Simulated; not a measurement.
What uniaxial strain ε_zz = −1.00 % does to BeTe

Start from BeTe in the zinc blende structure (space group F-43m, No. 216; a = 5.664 Å). Axes: x, y, z lie along the cube axes.

The change: the cell is compressed by 1.00 % along z with no lateral relaxation; the atoms relax in the strained cell.

Computed with PBE, no SOC. k-mesh 10×10×10 (Γ-centred); smearing 0.05 eV (Fermi–Dirac).

| quantity | base | changed | shift |
|---|---|---|---|
| space group | F-43m (No. 216) | I-4m2 (No. 119) | – |
| shortest interatomic distance | 245.2 pm | 244.4 pm | -0.8 pm |
| energy relative to the base (free energy F) | 0 meV/atom | +0.7 meV/atom | +0.7 meV/atom |
| pressure (mean of the normal stresses, compression positive) | 0.01 GPa | 0.59 GPa | +0.58 GPa |
| band gap | 2.03 eV | 1.92 eV | -0.104 eV |
| gap character | – | indirect, Γ → M | – |
| smallest direct gap | 3.64 eV | 3.59 eV | -0.056 eV |
| electron mass | 1.9 mₑ along k, 0.26 mₑ across (at X) | 1.9 mₑ along k, 0.26 mₑ across (at X) | – |
| hole mass | – | 0.20 mₑ along z, 0.34 mₑ across (at Γ) | – |
| valence-band top at Γ (three highest levels, from the VBM) | 0.00, 0.00, 0.00 eV | 0.00, -0.05, -0.05 eV | – |
| stress (xx, yy, zz, yz, xz, xy; compression positive) | – | (0.39, 0.39, 0.98, 0.00, 0.00, 0.00) GPa | – |

Spin-orbit coupling, missing from the scalar runs, can matter with Te. Effective masses come from finite differences of ±0.01 Å⁻¹. Along k means along the line from Γ to the band edge. No phonon test of stability was made. k-point labels follow each cell's own Brillouin zone.
